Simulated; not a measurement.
Input and output of a self-consistent single point for SrCuTeF (P4mm, 8 atoms in the cell) (unnamed code).

Computed with PBEsol, default PAW files made with PBE (plane waves; the unnamed code).

The change in words: lattice scaled by 0.98; kpoints.mp_grid.grid: 6 6 3 → 4 4 2. Reference geometry:
```
CELL_PARAMETERS angstrom
      4.26354     0.00000     0.00000
      0.00000     4.26354     0.00000
      0.00000     0.00000     9.19388
ATOMIC_POSITIONS crystal
  Sr 0.00000 0.50000 0.85797
  Sr 0.50000 0.00000 0.14747
  Cu 0.50000 0.50000 0.50000
  Cu 0.00000 0.00000 0.50000
  Te 0.00000 0.50000 0.32626
  Te 0.50000 0.00000 0.67374
  F  0.50000 0.50000 0.00000
  F  0.00000 0.00000 0.00000
```

Reference input (self-consistent single point, DFT, PBEsol, plane waves, default PAW files made with PBE): basis.ecutwfc = 420 eV; kpoints.mp_grid.grid = 6 6 3; hamiltonian.xc = pbesol; hamiltonian.pseudopotentials = {kind: paw} (the program's default PAW files); scf.occupations.method = fermi_dirac; scf.occupations.width = 0.02 eV. This run's input differs from it in these lines:

Unnamed-code input:
```diff
@@ -3,5 +3,5 @@
   lattice:
-    - [4.263541, 0.000000, 0.000000]
-    - [0.000000, 4.263541, 0.000000]
-    - [0.000000, 0.000000, 9.193885]
+    - [4.178270, 0.000000, 0.000000]
+    - [0.000000, 4.178270, 0.000000]
+    - [0.000000, 0.000000, 9.010007]
   atoms:
@@ -18,3 +18,3 @@
 kpoints:
-  mp_grid: { grid: [6, 6, 3] }
+  mp_grid: { grid: [4, 4, 2] }
 hamiltonian:
```

The program printed (abridged):

```
SCF iter   1: F=—  HF=-35575.589654 eV  |F-HF|=—  |Δ(HF+E_count)|=         —  Δρ=1.07e-2  dr2=1.13e-1  ethr=1.77e-3  ⟨swp⟩=9.2  Hψ=3523  notcnv=0  defer=1
all-band conjugate gradients solve this SCF's bands
preconditioner: auto → Resta (q_TF=auto, 2.547 Å⁻¹)
SCF iter   2: F=—  HF=-35575.566200 eV  |F-HF|=—  |Δ(HF+E_count)|=   2.35e-2  Δρ=2.22e-3  dr2=8.84e-3  ethr=1.09e-4  ⟨swp⟩=2.1  Hψ=1317  notcnv=0  defer=76
   [... lines left out ...]
SCF iter   5: F=—  HF=-35575.563370 eV  |F-HF|=—  |Δ(HF+E_count)|=   5.45e-5  Δρ=1.38e-4  dr2=3.13e-5  ethr=4.60e-7  ⟨swp⟩=2.1  Hψ=1025  notcnv=0  defer=76
SCF iter   6: F=—  HF=-35575.563276 eV  |F-HF|=—  |Δ(HF+E_count)|=   9.42e-5  Δρ=2.75e-5  dr2=1.29e-6  ethr=3.01e-8  ⟨swp⟩=2.0  Hψ=1024  notcnv=0  defer=76
SCF iter   7: F=—  HF=-35575.563276 eV  |F-HF|=—  |Δ(HF+E_count)|=   3.00e-7  Δρ=1.21e-5  dr2=2.51e-7  ethr=1.24e-9  ⟨swp⟩=2.0  Hψ=1206  notcnv=0  defer=76
SCF iter   8: F=-35575.563276 eV  HF=-35575.563276 eV  |F-HF|=1.72e-9  |Δ(HF+E_count)|=   1.13e-7  Δρ=3.59e-6  dr2=2.38e-8  ethr=9.62e-11  ⟨swp⟩=11.5  Hψ=3920  notcnv=0
SCF 1 converged in 8 iterations: F = -35575.563276 eV  dr2 = 2.38e-8
Free energy (F): -35575.563276 eV
Internal energy: -35575.563276 eV  (E = F + TS)
E sigma→0 (E₀):  -35575.563276 eV
Fermi energy:    11.785512 eV
--- Forces (eV/Å), atoms counted from 1 ---
  atom   1  Sr     0.00000000     0.00000000    -0.38482914
  atom   2  Sr    -0.00000000     0.00000000     0.21473275
  atom   3  Cu     0.00000000     0.00000000     0.01547335
  atom   4  Cu    -0.00000000     0.00000000     0.01547335
  atom   5  Te     0.00000000     0.00000000    -0.25889690
  atom   6  Te     0.00000000     0.00000000     0.25301581
  atom   7  F     -0.00000000     0.00000000     0.07251419
  atom   8  F      0.00000000     0.00000000     0.07251419
--- Stress (GPa, compression-positive) ---
        1.515986       0.000000       0.000000
        0.000000       1.515986       0.000000
        0.000000       0.000000       1.293988
  P = ⅓ Tr σ = 1.4420 GPa (14.420 kbar)
  The stress holds the Pulay correction. Without it, at fixed plane waves, as pw.x and ABINIT print it: P = 1.2449 GPa
```

The run converged in 8 iterations. Against the reference run the free energy goes up by 2.8 meV/atom, the pressure goes from -2.55 to 1.44 GPa, the largest force goes from 0.142 to 0.385 eV/Å and the gap on the mesh goes from 1.454 to 1.413 eV. The lattice and the k-mesh changed together, so the rise in energy isn't the cost of compression: the reference cell is under tension, and the coarser mesh shifts the energy by an amount as large as the effect of the scaling.

The starting cell comes from a database of computed structures (which also holds hypothetical and non-ambient phases and stackings), without a prior relaxation at this level. Its lattice was rescaled by up to half a per cent. One atom was moved a little off its site on purpose. For this run, on top of that: lattice scaled by 0.98. Spin-orbit coupling is off. The unnamed code's pressure includes its estimate of the finite-basis (Pulay) stress.
